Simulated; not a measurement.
Tetragonal perovskite PbTiO₃

Computed with HSE06 (plane waves, PAW).

Numerical settings: plane-wave cutoff 460 eV, 6×6×6 k mesh, Fermi–Dirac smearing 0.01 eV, no spin polarisation, scalar-relativistic PAW data made under PBE.

Cell (relaxed at this level):

```
CELL_PARAMETERS angstrom
      3.80796     0.00000     0.00000
      0.00000     3.80796     0.00000
      0.00000     0.00000     4.68397
ATOMIC_POSITIONS crystal
  Ti 0.50000 0.50000 0.51520
  Pb 0.00000 0.00000 0.95682
  O  0.50000 0.50000 0.14898
  O  0.00000 0.50000 0.62650
  O  0.50000 0.00000 0.62650
```

```json
{
 "band_gap": "3.21 eV (on the SCF k mesh)",
 "smallest_direct_gap_on_the_k_points_sampled": "3.96 eV",
 "direct gap at Γ": "4.96 eV"
}
```

Spin–orbit coupling is not included; with these elements it can move the gap by several tenths of an eV or more.

The result took very roughly 90 core-minutes.
